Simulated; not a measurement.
```yaml
crystal:
  lattice:
    - [6.63771, 0.00000, 0.00000]
    - [-3.31885, 5.74843, 0.00000]
    - [0.00000, 0.00000, 28.75000]
  atoms:
    - { symbol: B, position: [0.19144, 0.23651, 0.32264] }
    - { symbol: B, position: [0.33333, 0.66667, 0.33561] }
    - { symbol: B, position: [0.47702, 0.09324, 0.33286] }
    - { symbol: B, position: [0.61622, 0.52298, 0.33286] }
    - { symbol: B, position: [0.76349, 0.95492, 0.32264] }
    - { symbol: B, position: [0.90676, 0.38378, 0.33286] }
    - { symbol: B, position: [0.04508, 0.80856, 0.32264] }
    - { symbol: N, position: [0.23708, 0.04406, 0.32586] }
    - { symbol: N, position: [0.37655, 0.47099, 0.32744] }
    - { symbol: N, position: [0.52901, 0.90556, 0.32744] }
    - { symbol: N, position: [0.66667, 0.33333, 0.33237] }
    - { symbol: N, position: [0.80698, 0.76292, 0.32586] }
    - { symbol: N, position: [0.95594, 0.19302, 0.32586] }
    - { symbol: N, position: [0.09444, 0.62345, 0.32744] }
    - { symbol: Sc, position: [0.17217, 0.81501, 0.40439] }
    - { symbol: Sc, position: [0.18499, 0.35715, 0.40439] }
    - { symbol: Sc, position: [0.64285, 0.82783, 0.40439] }
    - { symbol: Sc, position: [0.66667, 0.33333, 0.41497] }
    - { symbol: Sc, position: [0.00000, 0.00000, 0.49223] }
    - { symbol: Sc, position: [0.00709, 0.50092, 0.49597] }
    - { symbol: Sc, position: [0.49383, 0.99291, 0.49597] }
    - { symbol: Sc, position: [0.49908, 0.50617, 0.49597] }
    - { symbol: Sc, position: [0.16667, 0.83333, 0.58335] }
    - { symbol: Sc, position: [0.16667, 0.33333, 0.58335] }
    - { symbol: Sc, position: [0.66667, 0.83333, 0.58335] }
    - { symbol: Sc, position: [0.66667, 0.33333, 0.58218] }
    - { symbol: Sc, position: [0.00000, 0.00000, 0.66998] }
    - { symbol: Sc, position: [0.00000, 0.50000, 0.66852] }
    - { symbol: Sc, position: [0.50000, 0.00000, 0.66852] }
    - { symbol: Sc, position: [0.50000, 0.50000, 0.66852] }
```

These are PBE+D3(BJ) (plane waves to 420 eV, PAW) values and carry that method's errors. Spin–orbit coupling is left out. Its k-point mesh 6×6×1, Fermi–Dirac width 0.05 eV. A dipole correction is on.

Question: Name the layers and their stacking, and give its binding and band alignment.

Answer: Sc-slab (2×2) on hBN (√7×√7), started at antiparallel, shifted by (2/3,1/3) (layers strained to one cell); the local minimum reached from a spacing of 2.1 Å, and another start can end elsewhere.
```
Quantity                                                                                                                                                                  Result
----------------------------------------------------------------------------------  --------------------------------------------------------------------------------------------
step of the vacuum level across the stack (top less bottom)                                                                                                             +0.38 eV
in-plane strain of Sc-slab against the same thin slab relaxed alone                                                                                                       +2.5 %
interaction energy of the frozen layers                                                                                                                             -84.0 meV/Å²
interaction energy without the D3 term at this geometry                                                                                                             -48.0 meV/Å²
work functions of the lower and upper faces                                                                                                                     3.08 and 3.46 eV
estimate of the barrier from a rigid shift of the sheet's edges                     withheld, since binding this strong or this close can mix the sheet's bands with the metal's
work function of the free Sc-slab face                                                                                                                                   3.46 eV
electron barrier by the Schottky–Mott rule, from the layers frozen as in the stack                                                                                       2.06 eV
```
